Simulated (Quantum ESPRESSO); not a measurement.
Input and output of a self-consistent single point for SiO₂ (Pbcn, 36 atoms in the cell) (Quantum ESPRESSO).

Computed with PBEsol, GBRV 1.5 ultrasoft (PBESOL) pseudopotentials (plane waves; Quantum ESPRESSO).

```
CELL_PARAMETERS angstrom
      8.52964     0.00000     0.00000
      0.00000    10.24823     0.00000
      0.00000     0.00000     4.75331
ATOMIC_POSITIONS crystal
  Si 0.28673 0.91587 0.06057
  Si 0.71327 0.08413 0.93943
  Si 0.21327 0.58413 0.56057
  Si 0.78673 0.41587 0.43943
  Si 0.78673 0.58413 0.93943
  Si 0.21327 0.41587 0.06057
  Si 0.71327 0.91587 0.43943
  Si 0.28673 0.08413 0.56057
  Si 0.00000 0.78311 0.25000
  Si 0.00000 0.21689 0.75000
  Si 0.50000 0.71689 0.75000
  Si 0.50000 0.28311 0.25000
  O  0.89123 0.87010 0.44762
  O  0.10877 0.12990 0.55238
  O  0.60877 0.62990 0.94762
  O  0.39123 0.37010 0.05238
  O  0.39123 0.62990 0.55238
  O  0.60877 0.37010 0.44762
  O  0.10877 0.87010 0.05238
  O  0.89123 0.12990 0.94762
  O  0.39461 0.80111 0.95562
  O  0.60539 0.19889 0.04438
  O  0.10539 0.69889 0.45562
  O  0.89461 0.30111 0.54438
  O  0.89461 0.69889 0.04438
  O  0.10539 0.30111 0.95562
  O  0.60539 0.80111 0.54438
  O  0.39461 0.19889 0.45562
  O  0.17923 0.45752 0.37678
  O  0.82077 0.54248 0.62322
  O  0.32077 0.04248 0.87678
  O  0.67923 0.95752 0.12322
  O  0.67923 0.04248 0.62322
  O  0.32077 0.95752 0.37678
  O  0.82077 0.45752 0.12322
  O  0.17923 0.54248 0.87678
```

Reference input (self-consistent single point, DFT, PBEsol, plane waves, GBRV 1.5 ultrasoft (PBESOL) pseudopotentials): ecutwfc = 40 Ry; ecutrho = 200 Ry; occupations = fixed; potentials = {Si: si_pbesol_v1.uspp.F.UPF, O: o_pbesol_v1.2.uspp.F.UPF}; K_POINTS = automatic 2 2 3 0 0 0; nbnd = 100; conv_thr = 1e-08 Ry; mixing_beta = 0.5. This run's input differs from it in these lines:

```diff
@@ -12,4 +12,4 @@
  ntyp = 2,
- ecutwfc = 40,
- ecutrho = 200,
+ ecutwfc = 46,
+ ecutrho = 230,
  occupations = 'fixed',
```

Output, abridged:

```
     Self-consistent Calculation

     iteration #  1     ecut=    46.00 Ry     beta= 0.50

     total energy              =    -889.35462846 Ry
     estimated scf accuracy    <       9.20441330 Ry

     iteration #  2     ecut=    46.00 Ry     beta= 0.50

     total energy              =    -891.99190332 Ry
     estimated scf accuracy    <       0.70405349 Ry

     iteration #  3     ecut=    46.00 Ry     beta= 0.50

     total energy              =    -892.01161695 Ry
     estimated scf accuracy    <       0.09113641 Ry

   [... 5 blocks of this kind left out ...]

     iteration #  9     ecut=    46.00 Ry     beta= 0.50

     total energy              =    -892.03792414 Ry
     estimated scf accuracy    <       0.00000002 Ry

     iteration # 10     ecut=    46.00 Ry     beta= 0.50
     End of self-consistent calculation

     highest occupied, lowest unoccupied level (ev):     3.4397    9.4882

!    total energy              =    -892.03792415 Ry
     estimated scf accuracy    <          3.2E-09 Ry

     convergence has been achieved in  10 iterations

     Forces acting on atoms (cartesian axes, Ry/au):

     atom    1 type  1   force =    -0.00186067    0.00144151   -0.00077099
     atom    2 type  1   force =     0.00186067   -0.00144151    0.00077099
     atom    3 type  1   force =     0.00186067   -0.00144151   -0.00077099
     atom    4 type  1   force =    -0.00186067    0.00144151    0.00077099
     atom    5 type  1   force =    -0.00186067   -0.00144151    0.00077099
   [... 27 lines left out ...]
     atom   33 type  2   force =    -0.01934725    0.02959742   -0.02225487
   [... lines left out ...]

     Total force =     0.176504     Total SCF correction =     0.000134

          total   stress  (Ry/bohr**3)                   (kbar)     P=      158.15
   0.00107024   0.00000000   0.00000000          157.44        0.00        0.00
   0.00000000   0.00107277   0.00000000            0.00      157.81        0.00
   0.00000000   0.00000000   0.00108225            0.00        0.00      159.20

   JOB DONE.
```

The run converged in 10 iterations. Against the reference run the free energy falls by 1.2 meV/atom, the pressure goes from 15.96 to 15.82 GPa, the largest force hardly changes (1.075 to 1.074 eV/Å) and the gap on the mesh hardly changes (6.048 to 6.049 eV). The full log also holds: “c_bands:  2 eigenvalues not converged”.

The starting cell comes from a database of computed structures (which also holds hypothetical and non-ambient phases and stackings), without a prior relaxation at this level. Its lattice was rescaled by a random factor within 2.5 % of one. Forces in this geometry exceed 1 eV/Å.

Cost on one core of a shared machine: roughly 9 min.
